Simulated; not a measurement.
**SrScO₂F (model structure, started from the SrVO2H type, P4/mmm, No. 123, 5 atoms in the cell): band gap by level of theory**

No measured value is used here.

```json
[
 {"level (code)": "LDA", "value (eV)": "3.13"},
 {"level (code)": "PBEsol+SOC", "value (eV)": "3.23 (indirect)"},
 {"level (code)": "r²SCAN+SOC", "value (eV)": "___"},
 {"level (code)": "dielectric-dependent PBEsol hybrid", "value (eV)": "5.50"},
 {"level (code)": "HSE06+SOC", "value (eV)": "___"},
 {"level (code)": "PBE0", "value (eV)": "5.59"}
]
```

What belongs in the gaps?


- r²SCAN+SOC, value (eV): 3.86 (indirect)
- HSE06+SOC, value (eV): 4.86 (indirect)

Computed values are for a static lattice. Levels without +SOC have no spin–orbit coupling; where heavier elements are present it shifts gaps, mostly down, and can invert bands.  The dielectric-dependent PBEsol hybrid took an exact-exchange fraction of 0.253 (1/ε∞ as computed). Values are at the PBEsol cell. Cutoffs and k meshes differ between the levels. The program's density-functional and Hartree–Fock values are scalar-relativistic unless marked +SOC, with PAW data made under PBE.

A model structure was made by putting elements into a prototype or built by hand; it is no filed structure, need not be a known phase, and can be a saddle point held by its symmetry.
